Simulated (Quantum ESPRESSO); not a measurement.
Input and output of a self-consistent single point for La (Fm-3m, 1 atom in the cell) (Quantum ESPRESSO).

Level of theory: PBEsol, PseudoDojo standard norm-conserving (PBESOL) pseudopotentials (plane waves; Quantum ESPRESSO).

```
La
1.0
   -2.66000     0.00000     2.66000
    0.00000     2.66000     2.66000
   -2.66000     2.66000     0.00000
La
1
Direct
  0.00000   0.00000   0.00000
```

Reference input (self-consistent single point, DFT, PBEsol, plane waves, PseudoDojo standard norm-conserving (PBESOL) pseudopotentials): ecutwfc = 110 Ry; occupations = smearing; smearing = cold; degauss = 0.0099958 Ry; potentials = {La: La.upf}; K_POINTS = automatic 7 7 7 0 0 0; conv_thr = 1e-10 Ry; mixing_beta = 0.5. This run's input differs from it in these lines:

```diff
@@ -16,3 +16,3 @@
   smearing = 'cold'
-  degauss = 0.0099958
+  degauss = 0.002205
 /
@@ -27,3 +27,3 @@
 K_POINTS {automatic}
-7 7 7  0 0 0
+6 6 6  0 0 0
```

The program printed (abridged):

```
     Self-consistent Calculation

     iteration #  1     ecut=   110.00 Ry     beta= 0.50

     Threshold (ethr) on eigenvalues was too large:
     Diagonalizing with lowered threshold

     c_bands:  4 eigenvalues not converged
     c_bands:  1 eigenvalues not converged
     c_bands:  2 eigenvalues not converged
     c_bands:  1 eigenvalues not converged
     c_bands:  1 eigenvalues not converged
     c_bands:  3 eigenvalues not converged

     total energy              =     -70.22280411 Ry
     estimated scf accuracy    <       0.00157542 Ry

     iteration #  2     ecut=   110.00 Ry     beta= 0.50
   [... lines left out ...]
     c_bands:  1 eigenvalues not converged
     c_bands:  2 eigenvalues not converged
     c_bands:  1 eigenvalues not converged
     c_bands:  2 eigenvalues not converged
     c_bands:  1 eigenvalues not converged

     total energy              =     -70.22317481 Ry
     estimated scf accuracy    <       0.00002675 Ry

   [... 4 blocks of this kind left out ...]

     iteration #  8     ecut=   110.00 Ry     beta= 0.50
     c_bands:  2 eigenvalues not converged

     total energy              =     -70.22318417 Ry
     estimated scf accuracy    <          1.5E-10 Ry

     iteration #  9     ecut=   110.00 Ry     beta= 0.50
     End of self-consistent calculation

     the Fermi energy is    10.8254 ev

!    total energy              =     -70.22318417 Ry
     estimated scf accuracy    <          3.0E-12 Ry
     smearing contrib. (-TS)   =      -0.00006672 Ry
     internal energy E=F+TS    =     -70.22311745 Ry

     convergence has been achieved in   9 iterations

     Forces acting on atoms (cartesian axes, Ry/au):

     atom    1 type  1   force =     0.00000000    0.00000000    0.00000000

     Total force =     0.000000     Total SCF correction =     0.000000

          total   stress  (Ry/bohr**3)                   (kbar)     P=      -23.64
  -0.00016072   0.00000000   0.00000000          -23.64        0.00        0.00
   0.00000000  -0.00016072  -0.00000000            0.00      -23.64       -0.00
   0.00000000  -0.00000000  -0.00016072            0.00       -0.00      -23.64

   JOB DONE.
```

The run converged in 9 iterations. Against the reference run the free energy goes up by 8.3 meV/atom and the pressure goes from -3.01 to -2.36 GPa.

The starting cell comes from a database of published, mostly measured structures (it also holds non-ambient and calculated ones), without a prior relaxation at this level.

Cost on one core of a shared machine: roughly 40 s.
